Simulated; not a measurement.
Method: PBE (plane waves to 420 eV, PAW).

Host crystal: zinc-blende GaAs, with a band gap (PBE, scalar-relativistic without spin-orbit coupling).

Electrostatic potential energy of an electron, averaged over planes parallel to the surface, in eV from the Fermi level, for OH on the 1x1 (110) surface of zinc-blende GaAs (cut with top plane As + Ga), one in a 1x1 cell, started at the site 'hollow As-As-Ga-Ga':

```tsv
z (Å)	V (eV)
5.16	4.81
5.44	4.81
5.73	4.81
6.02	4.81
6.30	4.81
6.59	4.81
6.88	4.80
7.16	4.77
7.45	4.72
7.73	4.62
8.02	4.38
8.31	3.87
8.59	2.65
8.88	1.16
9.17	0.46
9.45	-0.58
9.74	-1.98
10.03	-2.65
10.31	-1.87
10.60	-1.18
10.89	-1.85
11.17	-2.92
11.46	-3.00
11.74	-2.65
12.03	-2.41
12.32	-1.48
12.60	0.27
12.89	0.00
13.18	-1.70
13.46	-2.31
13.75	-2.38
14.04	-2.49
14.32	-1.81
14.61	0.02
14.90	0.18
15.18	-1.61
15.47	-2.36
15.76	-2.31
16.04	-2.30
16.33	-1.79
16.61	-0.12
16.90	0.30
17.19	-1.13
17.47	-1.82
17.76	-1.94
18.05	-2.03
18.33	-1.29
18.62	0.87
18.91	1.79
19.19	1.73
19.48	1.99
19.77	2.85
20.05	4.53
20.34	5.17
20.62	5.37
20.91	5.44
21.20	5.47
21.48	5.48
21.77	5.48
22.06	5.49
22.34	5.49
22.63	5.49
22.92	5.49
23.20	5.49
23.49	5.49
23.78	5.49
24.06	5.49
```

Model: 12-atom slab, 8.6 Å thick at the start under the adsorbate (thin: gaps and levels are the slab's own), 6x4x1 mesh, Fermi-Dirac 0.01 eV, dipole correction, 4 atoms held, the rest relaxed; no symmetry held; spin-polarised, ending with about 1.0 μB a cell, a value that depends on the mesh; orders that need a larger cell were not tried, no spin-orbit, no U, no dispersion correction. The slab shows no gap over 0.04 eV on its mesh. At the end it is bonded to Ga. In PBE it is, or lies within 0.03 eV of, the lowest of the starts that converged.

**Question.** The surface cell has an area of 23.34 Å². What dipole along the normal does the step between the two vacuum levels imply?

**Answer.** the top vacuum level lies 0.67 eV above the bottom one; p = −ε₀ A ΔV (ε₀ = 0.005526 e/(V·Å)) gives -0.09 e·Å a cell.
